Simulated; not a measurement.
# PBE against r2SCAN: AlP, uniaxial stress, 2 GPa tension along z

Consider AlP in the zinc blende structure (space group F-43m, No. 216; a = 5.5078 Å). Axes: x, y, z lie along the cube axes.

(Cell as relaxed with PBE.)

Levels (PAW): PBE (420 eV, no spin-orbit coupling); r2SCAN (500 eV, spin-orbit coupling left out).

Each level relaxes its own structure.

```
base                      PBE    r2SCAN
-------------------  --------  --------
volume per atom      20.88 Å³  20.56 Å³
lattice parameter a   5.508 Å   5.479 Å
band gap              1.63 eV   1.93 eV
```

Modification: uniaxial stress, 2 GPa tension along z; all other stress components relax to zero.

```json
[
 {"quantity": "electron mass", "PBE": "0.82 mₑ along k, 0.26 mₑ across (at X)", "r2SCAN": "0.76 mₑ along k, 0.25 mₑ across (at X)"},
 {"quantity": "band gap", "PBE": "1.55 eV", "r2SCAN": "1.85 eV"},
 {"quantity": "secant Young's modulus along z", "PBE": "90 GPa", "r2SCAN": "97 GPa"}
]
```

PBE's band gap lies 0.294 eV below r2SCAN's; PBE's secant Young's modulus along z lies 7.7 GPa below r2SCAN's. Neither level is exact; r2SCAN is the comparison here, not a measurement.

Load acts through the strain it causes; cell and atoms are relaxed under it. Masses are band curvatures over ±0.01 Å⁻¹ around the edge. Along k means along the line from Γ to the band edge. Beyond what the load breaks, stability against distortions was not tested.
